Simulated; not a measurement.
Consider a (001) superlattice of 6 double layers of GaN and 6 of ZnO (both in the zinc blende type), in-plane lattice that of GaN; at each interface one plane holds the two anions half and half, in a 1x2 pattern; the cell holds O12N12Ga12Zn12 (GaN and ZnO held in this type, which need not be the stable form).

All values below come from PBE (plane waves to 420 eV, PAW). Spin–orbit coupling is left out; PBE gaps are too small against experiment. Its k-point mesh 7×4×1, Fermi–Dirac width 0.01 eV.

### Question
Predict its period and gap.

### Answer
The period comes out as 27.84 Å. The in-plane lattice vector is 3.216 Å and the strain of bulk ZnO held on this lattice, in plane and along the normal is -1.51 %, then +2.17 %. The PBE gap of the superlattice over the mesh and listed points off it comes out as 0.07 eV.
